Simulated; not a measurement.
SrTiO3: response to strain

Base system: SrTiO$_{3}$ in the cubic perovskite structure (space group Pm-3m, No. 221; a = 3.936 Å). Axes: x, y, z lie along the cube axes.

Strains are applied to the cell and any free atomic positions relax.

The values are results of PBE, no SOC, not measurements.

Candidates:
(a) uniaxial strain ε_zz = −2.40 %
(b) uniaxial strain ε_zz = −1.80 %
(c) uniaxial strain ε_zz = −0.60 %

Notes on the quantities. energy relative to the base: free energy F.

Problem. Order them by energy relative to the base, lowest first.

Solution. (c) uniaxial strain ε_zz = −0.60 % (+0.4 meV/atom), (b) uniaxial strain ε_zz = −1.80 % (+4.1 meV/atom), (a) uniaxial strain ε_zz = −2.40 % (+7.5 meV/atom)

No phonon test of stability was made. All final runs are without spin polarisation. Many cubic perovskites are stable only at high temperature; tilts and polar distortions were not tested.
